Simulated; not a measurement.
Starting structure for H2O on the (0001) surface of wurtzite GaN (2x2 N adatom at H3; a constructed slab, bottom: 3 H on 4 bottom sites), one in a cell of 36 Å², started at the site 'over Ga at depth 1.1 Å'.

Host crystal: wurtzite GaN, with a band gap (PBE, scalar-relativistic without spin-orbit coupling).

```yaml
crystal:
  lattice:
    - [6.43695, 0.00000, 0.00000]
    - [-3.21848, 5.57456, 0.00000]
    - [0.00000, 0.00000, 32.50000]
  atoms:
    - { symbol: N, position: [0.33363, 0.16637, 0.33318] }
    - { symbol: N, position: [0.83274, 0.16638, 0.33321] }
    - { symbol: N, position: [0.33362, 0.66726, 0.33321] }
    - { symbol: N, position: [0.83335, 0.66665, 0.33094] }
    - { symbol: Ga, position: [0.16669, 0.33331, 0.35248] }
    - { symbol: Ga, position: [0.67403, 0.34816, 0.35132] }
    - { symbol: Ga, position: [0.15184, 0.82597, 0.35132] }
    - { symbol: Ga, position: [0.67410, 0.82590, 0.35124] }
    - { symbol: N, position: [0.16667, 0.33333, 0.41225] }
    - { symbol: N, position: [0.66667, 0.33333, 0.41225] }
    - { symbol: N, position: [0.16667, 0.83333, 0.41225] }
    - { symbol: N, position: [0.66667, 0.83333, 0.41225] }
    - { symbol: Ga, position: [0.33333, 0.16667, 0.43213] }
    - { symbol: Ga, position: [0.83333, 0.16667, 0.43213] }
    - { symbol: Ga, position: [0.33333, 0.66667, 0.43213] }
    - { symbol: Ga, position: [0.83333, 0.66667, 0.43213] }
    - { symbol: N, position: [0.33312, 0.16688, 0.49233] }
    - { symbol: N, position: [0.83456, 0.16848, 0.49280] }
    - { symbol: N, position: [0.33152, 0.66544, 0.49280] }
    - { symbol: N, position: [0.83413, 0.66587, 0.49286] }
    - { symbol: Ga, position: [0.16833, 0.33167, 0.51330] }
    - { symbol: Ga, position: [0.66339, 0.33175, 0.51312] }
    - { symbol: Ga, position: [0.16825, 0.83661, 0.51312] }
    - { symbol: Ga, position: [0.66669, 0.83331, 0.51197] }
    - { symbol: N, position: [0.16996, 0.33004, 0.57403] }
    - { symbol: N, position: [0.65995, 0.32997, 0.57393] }
    - { symbol: N, position: [0.17003, 0.84005, 0.57393] }
    - { symbol: N, position: [0.66659, 0.83341, 0.57190] }
    - { symbol: Ga, position: [0.33334, 0.16666, 0.59999] }
    - { symbol: Ga, position: [0.83436, 0.16897, 0.59168] }
    - { symbol: Ga, position: [0.33103, 0.66564, 0.59168] }
    - { symbol: Ga, position: [0.83445, 0.66555, 0.59162] }
    - { symbol: N, position: [0.33330, 0.16670, 0.66634] }
    - { symbol: N, position: [0.83112, 0.16239, 0.65147] }
    - { symbol: N, position: [0.33761, 0.66888, 0.65147] }
    - { symbol: N, position: [0.83120, 0.66880, 0.65142] }
    - { symbol: Ga, position: [0.14780, 0.35220, 0.67976] }
    - { symbol: Ga, position: [0.70424, 0.35218, 0.67976] }
    - { symbol: Ga, position: [0.14782, 0.79576, 0.67976] }
    - { symbol: Ga, position: [0.66668, 0.83332, 0.66007] }
    - { symbol: H, position: [0.33200, 0.16800, 0.30162] }
    - { symbol: H, position: [0.83602, 0.16807, 0.30164] }
    - { symbol: H, position: [0.33193, 0.66398, 0.30164] }
    - { symbol: N, position: [0.99993, 0.50007, 0.71480] }
    - { symbol: O, position: [0.14780, 0.35219, 0.75172] }
    - { symbol: H, position: [0.31008, 0.49032, 0.75634] }
    - { symbol: H, position: [0.17195, 0.21407, 0.75634] }
```

Calculation: PBE (plane waves to 420 eV, PAW).

Slab: 47 atoms, 13.4 Å thick at the start with caps and adatoms under the adsorbate (thin: gaps and levels are the slab's own); k 4x4x1, smearing 0.01 eV, dipole-corrected; 23 atoms held, the rest relaxed; no symmetry held; no spin, no spin-orbit, no U, no dispersion correction. Held atoms (counted from 1): 1, 2, 3, 4, 5, 6, 7, 8, 9, 10, 11, 12, 13, 14, 15, 16, 17, 18, 19, 20, 41, 42, 43.

**Question.** Which atoms move most when this structure relaxes, how far, and what energy is gained?

**Answer.** the energy falls by 4.43 eV; the adsorbate came apart. At the end it is bonded to Ga + N. In PBE it is, or lies within 0.03 eV of, the lowest of the starts that converged. Moves over a fifth of the largest (Å, atoms counted from 1):

```
atom     Δx     Δy     Δz
----  -----  -----  -----
H47   -2.03  -2.61  -0.35
O45   -1.42  -2.58  -0.75
H46   -2.03   0.02  -0.38
```

Path of the relaxation:

```tsv
step	E − E_final (eV)
1	4.433
7	2.629
12	2.350
18	2.295
23	0.987
29	0.352
34	0.117
40	0.000
```
